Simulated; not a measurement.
We look at the energy of one form of BN over another. The value is E(A) − E(B), in meV per atom.

A: BN (zinc blende, F-43m), 2 atoms in the cell, k-point mesh 16×16×16 on the run's own vectors.
```
CELL_PARAMETERS angstrom
      0.00000     1.80293     1.80293
      1.80293     0.00000     1.80293
      1.80293     1.80293     0.00000
ATOMIC_POSITIONS crystal
  B  0.00000 0.00000 0.00000
  N  0.25000 0.25000 0.25000
```

B: BN (R3m), 2 atoms in the cell; this is a cell whose start was taken from, or built on, an entry of a structure database, and that this text hasn't matched to a measured one, k-point mesh 16×16×16 on the run's own vectors.
```xyz
2
Lattice="-1.2527 2.1698 0.0000 -2.5055 0.0000 0.0000 -1.2527 0.7233 3.2961" Properties=species:S:1:pos:R:3 pbc="T T T"
B     -1.2527     0.7233     3.2931
N     -3.7582     2.1698     3.2902
```

All numbers come from an electronic-structure code, plane waves with PAW, its PAW set soft_1, cutoff 420 eV, 500 eV for r2SCAN. The structures are at rest with PBE+D3(BJ); other levels are single points on them. HSE06 runs on coarser k-point meshes, mended by the PBE difference between the two meshes. Neutral cells; Fermi-Dirac smearing of at most 0.05 eV in the solids, energies taken to zero width. The lattices are those relaxed with PBE+D3(BJ), so at other levels the solids can be strained, which adds to the spread. A dispersion term (D3(BJ), or D4 for r2SCAN) was computed beside these levels and is taken off wherever the name lacks it. Nuclei at rest; no vibrational terms.

### Question
Give the value at the level r2SCAN+D4.

### Answer
30 meV/atom for A less B, so BN (R3m) (B) lies lower.

### Question
How does the value move with the functional?

### Answer
| Level | value (meV/atom) | less r2SCAN+D4 |
|---|---|---|
| PBE+D3(BJ) | -2 | -32 |
| r2SCAN | 59 | 29 |
| HSE06 | 32 | 2 |

The levels shown span 61 meV/atom, from PBE+D3(BJ) (-2) to r2SCAN (59).
